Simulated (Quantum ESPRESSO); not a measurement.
A user runs Quantum ESPRESSO on the (001) slab of MoP (cut from a parent of space group no. 187; 6 atoms in the cell) and asks whether the run is sound. The aim is a self-consistent single point with DFT, PBE, plane waves, PseudoDojo standard norm-conserving (PBE) pseudopotentials.

Cell that was meant: a = 3.2768 Å, b = 3.2768 Å, c = 17.9557 Å, α = 90.00°, β = 90.00°, γ = 120.00°.

Part of the input:

```fortran
Mo    95.9500  Mo.upf
P     30.9738  P.upf
CELL_PARAMETERS {angstrom}
   3.280000000     0.000000000     0.000000000
  -1.640000000     2.840000000     0.000000000
   0.000000000     0.000000000    17.960000000
ATOMIC_POSITIONS {crystal}
Mo    0.000000000    0.000000000    0.367081000
Mo    0.000000000    0.000000000    0.544306000
Mo    0.000000000    0.000000000    0.721537000
P     0.333333000    0.666667000    0.278463000
P     0.333333000    0.666667000    0.455694000
P     0.333333000    0.666667000    0.632924000
K_POINTS {automatic}
8 8 1  0 0 0
```

Log, with long lists cut:

```
     Message from routine setup:
     using ibrav=0 with symmetry is DISCOURAGED, use correct ibrav instead
     G-vector sticks info
   [... lines left out ...]
        k(    1) = (   0.0000000   0.0000000   0.0000000), wk =   0.0312500
        k(    2) = (   0.0000000   0.1443662   0.0000000), wk =   0.0625000
        k(    3) = (   0.0000000   0.2887324   0.0000000), wk =   0.0625000
   [... 18 lines left out ...]

     Dense  grid:   109303 G-vectors     FFT dimensions: (  36,  36, 200)

     Initial potential from superposition of free atoms

     starting charge      56.9953, renormalised to      57.0000

     negative rho (up, down):  1.451E-07 0.000E+00
     Self-consistent Calculation

     iteration #  1     ecut=    80.00 Ry     beta= 0.30

     total energy              =    -462.39296141 Ry
     estimated scf accuracy    <       2.37975138 Ry

     iteration #  2     ecut=    80.00 Ry     beta= 0.30

     total energy              =    -459.63472956 Ry
     estimated scf accuracy    <     181.91268321 Ry

     iteration #  3     ecut=    80.00 Ry     beta= 0.30

     total energy              =    -463.17365498 Ry
     estimated scf accuracy    <       1.01906750 Ry

   [... 15 blocks of this kind left out ...]

     iteration # 19     ecut=    80.00 Ry     beta= 0.30

     total energy              =    -463.27415062 Ry
     estimated scf accuracy    <          1.1E-10 Ry

     iteration # 20     ecut=    80.00 Ry     beta= 0.30
     End of self-consistent calculation

     the Fermi energy is     6.4927 ev

!    total energy              =    -463.27415062 Ry
     estimated scf accuracy    <          1.5E-11 Ry
     smearing contrib. (-TS)   =      -0.01075449 Ry
     internal energy E=F+TS    =    -463.26339613 Ry

     convergence has been achieved in  20 iterations

     Forces acting on atoms (cartesian axes, Ry/au):

     atom    1 type  1   force =     0.00000000   -0.00004774   -0.01272986
     atom    2 type  1   force =     0.00000000   -0.00005338   -0.00101953
     atom    3 type  1   force =     0.00000000   -0.00002807   -0.07803871
     atom    4 type  2   force =     0.00000000    0.00002422    0.00484157
   [... lines left out ...]

     Total force =     0.111548     Total SCF correction =     0.000010

          total   stress  (Ry/bohr**3)                   (kbar)     P=      -53.78
  -0.00044663   0.00000000   0.00000000          -65.70        0.00        0.00
   0.00000000  -0.00044521  -0.00000007            0.00      -65.49       -0.01
   0.00000000  -0.00000007  -0.00020492            0.00       -0.01      -30.15

   JOB DONE.
```

Can these results be used? Check the input.

The run is not sound. The fault is the precision of the cell, which was typed to 2 decimals. The rounded lattice is slightly strained and no longer exactly hexagonal, so the program finds 2 symmetry operations instead of 6 and works with 21 k-points instead of 10; small in-plane forces appear that the true symmetry forbids. To fix it, type the cell vectors and positions with more digits. The run converged in 20 iterations without an error; against the sound input the free energy goes up by 2.1 meV/atom and the largest force hardly changes (2.013 to 2.006 eV/Å).

The sound input it was made from differs as follows (other fixes are possible):
```diff
-   3.280000000     0.000000000     0.000000000
-  -1.640000000     2.840000000     0.000000000
-   0.000000000     0.000000000    17.960000000
+   3.276811749     0.000000000     0.000000000
+  -1.638405874     2.837802218     0.000000000
+   0.000000000     0.000000000    17.955700000
-P     0.333333000    0.666667000    0.278463000
-P     0.333333000    0.666667000    0.455694000
-P     0.333333000    0.666667000    0.632924000
+P     0.333333333    0.666666667    0.278463000
+P     0.333333333    0.666666667    0.455694000
+P     0.333333333    0.666666667    0.632924000
```

With that input, the run converged in 20 iterations: free energy E − TS -6303.1784 eV; Fermi level (on the code's own zero) 6.51 eV; pressure averaged over the cell with its vacuum -5.21 GPa; largest force (vector length) 2.013 eV/Å (DFT, PBE, plane waves, PseudoDojo standard norm-conserving (PBE) pseudopotentials).

On the sound input: the starting cell comes from a database of computed structures (which also holds hypothetical and non-ambient phases and stackings), without a prior relaxation at this level. The slab is cut from that crystal, and its faces are unrelaxed. Its lattice was rescaled in the plane by a random factor within 2.5 % of one. Spin polarisation is off; with an odd number of electrons in the cell that forces a metal, and a magnetic state may lie lower. The two faces of this cut differ, and no dipole correction was used. Forces in this geometry exceed 1 eV/Å.
